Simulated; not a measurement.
CsCl-type FeAl was calculated with HSE06 (PAW).

Run with plane-wave cutoff 500 eV, 10×10×10 k mesh, Fermi–Dirac smearing 0.1 eV, no spin polarisation, scalar-relativistic PAW data made under PBE.

Computed at the level's own relaxed cell.

Task: Give the computed volume per atom and lattice constant a.

Result: 
- volume per atom = 11.44 Å³/atom
- lattice constant a = 2.839 Å

Measured, for comparison: equilibrium volume per atom 12.32 Å³/atom, lattice constant a 2.910 Å (room temperature, no zero-point or thermal correction; as tabulated in Liu et al. (2023), doi:10.1107/s2414314623010659). Computed (rounded) less measured: equilibrium volume per atom -7.1 %, lattice constant a -2.4 %.

Note: exact exchange on metals is sensitive to the k mesh and can open a false gap.

Computed values are for the static lattice in a non-magnetic state. No magnetic state was tried, though hybrids tend to favour moments on Fe, which enlarge the cell. So the differences from measurement can't be put down to HSE06 alone.

Cost on a shared machine: about 9 core-minutes (a rough figure).
